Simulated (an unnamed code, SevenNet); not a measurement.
**TiO₂ (C2/m, No. 12, 12 atoms in the cell; start mp-554278; a measured phase of this formula has another space group): equilibrium volume per atom by level of theory**

No measured value is used here.

```
level (code)           value (Å³/atom)
---------------------  ---------------
SevenNet-0                       12.22
SevenNet-l3i5                    12.23
LDA (unnamed code)                         ?
PBEsol (unnamed code)                  11.81
r²SCAN (unnamed code)                      ?
r²SCAN-D4 (unnamed code)               11.82
r²SCAN+rVV10 (unnamed code)            11.83
```

Problem. What belongs in the gaps?

Solution. 
- LDA (unnamed code), value (Å³/atom): 11.51
- r²SCAN (unnamed code), value (Å³/atom): 11.89

SevenNet-0, SevenNet-l3i5, LDA, PBEsol, r²SCAN, r²SCAN-D4, r²SCAN+rVV10: the relaxation could not lower the start's symmetry, so the cell can be a saddle point above a distorted one. The unnamed code's density-functional and Hartree–Fock values are scalar-relativistic unless marked +SOC, with PAW data made under PBE.

Machine-learned potentials (SevenNet-0, SevenNet-l3i5) are trained on DFT data: a solid inside that data is no test of them.

A start named mp-… is a Materials Project structure, which need not be a measured phase.
